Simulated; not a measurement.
For quartz-high SiO2 (high-temperature phase), PBEsol-D3(BJ) (plane waves, PAW) gives:

| Item | Result |
|---|---|
| lattice constant a | 5.062 Å |
| c axis length | 5.548 Å |

Problem. What does r²SCAN-D4 (PAW) give for the same quantities?

Solution. 
- lattice constant a: 5.054 Å (drops by 0.2 %)
- lattice parameter c: 5.539 Å (decreases by 0.2 %)

Changes are worked out from the printed values.

Unless a cell is named, each level is at its own relaxed cell (PBEsol-D3(BJ) 13.68, r²SCAN-D4 13.61 Å³/atom).

Caveats: symmetry holds this phase in the static calculation, where it need not be a minimum (PBEsol-D3(BJ), r²SCAN-D4). The program's density-functional and Hartree–Fock values are scalar-relativistic unless marked +SOC, with PAW data made under PBE.
